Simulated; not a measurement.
A set of cells, compared by their band gap.

Cell A: a sheet of composition SiC, 2 atoms, hexagonal cell of 3.09 Å (8.3 Å²), symmetry P-6m2, 0.0 Å thick under 16 Å of vacuum, in-plane vectors relaxed; planes from bottom to top: SiC, all atoms in one plane; a model cell; spin state with PBE: run without spin, k-point mesh 12×12×1.
```
CSi
1.0
    3.09123     0.00000     0.00000
   -1.54562     2.67708     0.00000
    0.00000     0.00000    16.00000
Si C
1 1
Direct
  0.33333   0.66667   0.50000
  0.66667   0.33333   0.50000
```

Cell B: a sheet of composition Si2C2, 4 atoms, hexagonal cell of 3.15 Å (8.6 Å²), symmetry P-3m1, 2.3 Å thick under 17 Å of vacuum, in-plane vectors relaxed; planes from bottom to top: SiC × 2; a model cell; spin state with PBE: run without spin, k-point mesh 12×12×1.
```xyz
4
Lattice="3.1459 0.0000 0.0000 -1.5730 2.7245 0.0000 0.0000 0.0000 19.5000" Properties=species:S:1:pos:R:3 pbc="T T T"
Si     0.0000     1.8163     8.7408
C      1.5730     0.9082     8.5831
C      0.0000     1.8163    10.9169
Si     1.5730     0.9082    10.7592
```

All numbers come from an electronic-structure code, plane waves with PAW, its PAW set soft_1, cutoff 420 eV, 500 eV for r2SCAN. The structures are at rest with PBE+D3(BJ); other levels are single points on them. Neutral cells; Fermi-Dirac smearing of at most 0.05 eV in the solids, energies taken to zero width. The lattices are those relaxed with PBE+D3(BJ), so at other levels the solids can be strained, which adds to the spread. A dispersion term ran beside these levels; it doesn't touch the electrons. Gaps are highest filled to lowest empty Kohn-Sham level on the run's k-point mesh, states of defects and surfaces included; edges off the mesh make the true gap smaller, and under 0.08 eV counts as none.

Problem. Predict the band gap (eV) of each cell with r2SCAN.

Solution. 
```csv
system,r2SCAN
A,2.84
B,2.22
```

With r2SCAN the value of A exceeds that of B by 0.62 eV.

Problem. And at the other levels?

Solution. 
```tsv
cell	PBE
A	2.55
B	1.85
```

With PBE the value of A exceeds that of B by 0.7 eV.
